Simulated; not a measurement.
Consider a (110) superlattice of 2 layers of LiBr and 12 of NaCl (both in the rock salt type), in-plane lattice that of NaCl; the cell holds Li2Br2Na12Cl12.

Method: PBE (plane waves to 420 eV, PAW). Spin–orbit coupling is left out; PBE gaps are too small against experiment. Its k-point mesh 6×4×1, Fermi–Dirac width 0.01 eV.

**Question.** Predict its period and gap.

**Answer.** 
```
Item                                                                                     Value
-----------------------------------------------------------------------  ---------------------
period                                                                                 28.00 Å
in-plane lattice vector                                                                4.029 Å
strain of bulk LiBr held on this lattice, in plane and along the normal  +3.40 %, then -1.65 %
PBE gap of the superlattice over the mesh and listed points off it                     4.22 eV
```
